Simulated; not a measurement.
Take InN in the zinc blende structure (space group F-43m, No. 216; a = 5.049 Å) as the base.

The other end (x = 1) is GaN in the zinc blende structure (space group F-43m, No. 216): 11.76 Å³/atom, gap 1.54 eV; this end may not be an ambient phase.

Level of theory: DFT with PBE, PAW potentials and a 420 eV plane-wave cutoff, spin-orbit coupling left out.

One thing is altered: Ga replaces 75.0 % of the In, ordered in a cell of 8 atoms (starting symmetry Amm2) and fully relaxed.

Tabulated Pauling electronegativity and covalent radius: In 1.78, 1.42 Å; Ga 1.81, 1.22 Å.

Starting cell:

```xyz
8
Lattice="0.0000 -2.3419 -2.3419 -4.6838 2.3419 -2.3419 4.6838 2.3419 -2.3419" Properties=species:S:1:pos:R:3 pbc="T T T"
N     -1.1710     1.1710    -3.5129
N      1.1710     3.5129    -3.5129
N      1.1710     1.1710    -1.1710
N      3.5129     1.1710    -3.5129
Ga     0.0000     0.0000     0.0000
Ga     2.3419     0.0000    -2.3419
Ga    -2.3419     0.0000    -2.3419
In     0.0000     2.3419    -2.3419
```

### Question
What does the calculation give for the mean first-shell distances and gap character after the change?

### Answer
The mean first-shell distances comes out as In–N 2.125 Å (end compound 2.186 Å), Ga–N 1.995 Å (end compound 1.970 Å); the gap character (in this cell's own zone, which can be folded) amounts to direct at Γ.

These are small ordered cells, not random alloys; other orderings at the same x differ. No phonon test of stability was made. All final runs are without spin polarisation. This is not the structure that InN has at room temperature and ambient pressure. This is not the structure that GaN has at room temperature and ambient pressure. Labels are those of the standard path for the cell's own space group.
